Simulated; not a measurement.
A self-consistent single point of NaI (Fm-3m, 2 atoms in the cell) with the unnamed code.

Computed with HSE06, default PAW files made with PBE (plane waves; the unnamed code).

```
CELL_PARAMETERS angstrom
      0.00000     3.29558     3.29558
      3.29558     0.00000     3.29558
      3.29558     3.29558     0.00000
ATOMIC_POSITIONS crystal
  Na 0.00000 0.00000 0.00000
  I  0.50000 0.50000 0.50000
```

Reference input (self-consistent single point, DFT, PBE0, plane waves, default PAW files made with PBE): basis.ecutwfc = 420 eV; kpoints.mp_grid.grid = 7 7 7; hamiltonian.xc = pbe0; hamiltonian.pseudopotentials = {kind: paw} (the program's default PAW files); scf.occupations.method = fixed. This run's input differs from it in these lines:

Unnamed-code input:
```diff
@@ -14,3 +14,3 @@
 hamiltonian:
-  xc: pbe0
+  xc: hse06
   pseudopotentials: { kind: paw }
```

The program printed (abridged):

```
   [... inner SCF lines left out ...]
SCF 1 stopped early in 2 iterations: F = -9001.882141 eV  dr2 = 3.15e-6
Functional: x = pbe(κ = 0.804, μ = 0.2195149727645171) + 0.25 (exact − pbe) at short range (hse, ω = 0.20786987370883472 Å⁻¹), c = pbe(β = 0.06672455060314922); HSE06 as pw.x's `hse` composes it (authors' and Libxc's form: `xc: wpbeh`)
Exchange kernel: α = 0.2500, screened, ω = 0.2079 Å⁻¹, Wigner–Seitz truncation, v(0) = 1046.9315 eV·Å³, q-mesh 7×7×7, nearest image of the exchange supercell L = 32.62 Å, pair-density grid 18×18×18, without the augmentation charges, whose exchange [...]
SCF 2 stopped early in 5 iterations: F = -9006.877273 eV  dr2 = 3.46e-7
hybrid outer 1: dexx = +2.606e-3 eV, tail = 8.63e-6 eV
Exchange kernel: α = 0.2500, screened, ω = 0.2079 Å⁻¹, Wigner–Seitz truncation, v(0) = 1046.9315 eV·Å³, q-mesh 7×7×7, nearest image of the exchange supercell L = 32.62 Å, pair-density grid 18×18×18, without the augmentation charges, whose exchange [...]
SCF 3 converged in 3 iterations: F = -9006.877175 eV  dr2 = 6.78e-9
hybrid outer 2: dexx = +1.027e-7 eV, tail = 2.05e-8 eV, Δε = 2.86e-3 eV (about 1.85e-4 eV left of the loop's levels)
hybrid SCF converged: 2 outer / 8 inner (+2 warm-up), last move |dexx| = 1.03e-7 eV, tail = 2.05e-8 eV
Stability not checked (fock_operator)
Free energy (F): -9006.877175 eV
Frozen-core exchange: fock
Internal energy: -9006.877175 eV  (E = F + TS)
E sigma→0 (E₀):  -9006.877175 eV
Fermi energy:    1.853059 eV
--- Forces (eV/Å), atoms counted from 1 ---
  atom   1  Na     0.00000000    -0.00000000     0.00000000
  atom   2  I      0.00000000    -0.00000000     0.00000000
--- Stress (GPa, compression-positive) ---
       -0.666377      -0.000000       0.000000
        0.000000      -0.666377       0.000000
       -0.000000      -0.000000      -0.666377
  P = ⅓ Tr σ = -0.6664 GPa (-6.664 kbar)
  The stress holds the Pulay correction. Without it, at fixed plane waves, as pw.x and ABINIT print it: P = -0.6794 GPa
```

The run converged, with 10 iterations in all over 3 SCF loops. Against the reference run the pressure moves little (-0.71 to -0.67 GPa) and the gap on the mesh goes from 5.190 to 4.523 eV.

The starting cell comes from a database of computed structures (which also holds hypothetical and non-ambient phases and stackings), without a prior relaxation at this level. Its lattice was rescaled by a random factor within 2.5 % of one. Spin-orbit coupling is off. The unnamed code's pressure includes its estimate of the finite-basis (Pulay) stress.

Cost on one core of a shared machine: roughly 3 min.
